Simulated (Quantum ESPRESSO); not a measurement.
Quantum ESPRESSO 7.5, DFT, PBE, plane waves, PseudoDojo 0.5 standard norm-conserving PBE (local tails restored to the Coulomb form): fcc Cu, atoms displaced (Cu8), 8 atoms. Basis and mesh were picked for this test and aren't claimed converged.

```fortran
&CONTROL
  calculation = 'scf'
  pseudo_dir = './pseudo'
  outdir = './out'
  tprnfor = .true.
  tstress = .false.
/
&SYSTEM
  ibrav = 0
  nat = 8
  ntyp = 1
  ecutwfc = 92.0
  ecutrho = 368.0
  occupations = 'smearing'
  smearing = 'mv'
  degauss = 0.02
/
&ELECTRONS
  conv_thr = 8e-09
/
ATOMIC_SPECIES
Cu 63.5460 Cu.upf
CELL_PARAMETERS angstrom
  0.000000000000   3.615000000000   3.615000000000
  3.615000000000   0.000000000000   3.615000000000
  3.615000000000   3.615000000000   0.000000000000
ATOMIC_POSITIONS crystal
Cu   0.981403000000   0.000923000000   0.009551000000
Cu   0.992091000000   0.994474000000   0.508440000000
Cu   0.998862000000   0.500804000000   0.999835000000
Cu   0.003750000000   0.495677000000   0.507192000000
Cu   0.507126000000   0.987265000000   0.003925000000
Cu   0.505034000000   0.998130000000   0.490281000000
Cu   0.506188000000   0.489144000000   0.007717000000
Cu   0.512917000000   0.505318000000   0.484286000000
K_POINTS automatic
4 4 4 0 0 0
```

The program reports k-points computed: 36, bands: 91, electrons: 152, G-vectors of the density: 76321, FFT grid: 60×60×60.

Hardware: Intel Xeon 6 (Granite Rapids), 96 cores on 1 socket, 2 hardware threads a core, 3 L3 cache groups, 3 NUMA nodes.

Wall times, medians of two to five repeats, each run alone on the node (launch to exit). Processes are pinned to neighbouring cores unless said otherwise. The times hold for this build (conda-forge: Open MPI 5.0, OpenMP, OpenBLAS 0.3.34 (pthreads), FFTW, ScaLAPACK, ELPA). Scratch files lie in a memory file system.

Started as
```bash
OMP_NUM_THREADS=1 mpirun -np 96 pw.x -nk 12 -in pw.in
```
(96 ranks, diagonalization = david (default)) it takes 8.8 s and 14 SCF iterations.

How long does it take after this change: diagonalization = paro?

About 15 s (2 runs within 1 %): 1.7× as long. The largest move is in the rest of the band solver (c_bands and wfcinit less FFTs, projectors and diagonalisation: overlaps, rotations, waiting): 1.8 s to 7.3 s. The two aren't quite alike: with paro the dense diagonalisation has no timer of its own in the output, so the 7.3 s still includes it, while the 1.8 s leaves it out. SCF iterations go from 14 to 12. Change in the result: energy equal as printed, forces (largest component) 0.13 meV/Å.
